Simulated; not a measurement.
Subject: the surface energy of the Os(1 0 -1 0) slab, the mean of its two faces. Reaction: 18 Os (hcp) → cell A.

Cell A: a slab of Os (hcp, P6₃/mmc) cut along (1 0 -1 0), 18 atoms, rectangular cell of 2.75 × 4.35 Å (12.0 Å²), symmetry Pmmn within 0.02 Å, 19.6 Å thick under 16 Å of vacuum, in-plane vectors held at the crystal's; planes from bottom to top: Os × 18; all atoms within 0.5 Å of the crystal's sites, in a cell too small to show a reconstruction; spin state with PBE: run without spin, k-point mesh 17×11×1.
```xyz
18
Lattice="2.7546 0.0000 0.0000 0.0000 4.3471 0.0000 0.0000 0.0000 35.8570" Properties=species:S:1:pos:R:3 pbc="T T T"
Os     2.7546     3.2603     8.1104
Os     1.3773     1.0868     8.7734
Os     1.3773     3.2603    10.3684
Os     2.7546     1.0868    11.1516
Os     2.7546     3.2603    12.7648
Os     1.3773     1.0868    13.5578
Os     1.3773     3.2603    15.1464
Os     2.7546     1.0868    15.9372
Os     2.7546     3.2603    17.5288
Os     1.3773     1.0868    18.3283
Os     1.3773     3.2603    19.9198
Os     2.7546     1.0868    20.7106
Os     2.7546     3.2603    22.2992
Os     1.3773     1.0868    23.0923
Os     1.3773     3.2603    24.7055
Os     2.7546     1.0868    25.4886
Os     2.7546     3.2603    27.0837
Os     1.3773     1.0868    27.7466
```

Reference: Os (hcp, P6₃/mmc), 2 atoms in the cell, the relaxed perfect crystal repeated, atoms not moved again; spin state with PBE: run without spin, k-point mesh 17×11×19 on the run's own vectors.

All numbers come from an electronic-structure code, plane waves with PAW, its PAW set soft_1, cutoff 420 eV. The structures are at rest with PBE, within the held lattices. Neutral cells; Fermi-Dirac smearing of at most 0.10 eV in the solids, energies taken to zero width. A dispersion term (D3(BJ), or D4 for r2SCAN) was computed beside these levels and is taken off wherever the name lacks it. Space groups of crystals are read within 0.01 Å. Static lattices, no vibrational contributions. The structures are the rest points that the relaxations reached, not proven lowest. Spin-orbit coupling is left out. No correction for cell size.

Question: Predict the value from PBE.

Answer: 3.45 J/m², for 18 Os (hcp) → cell A.
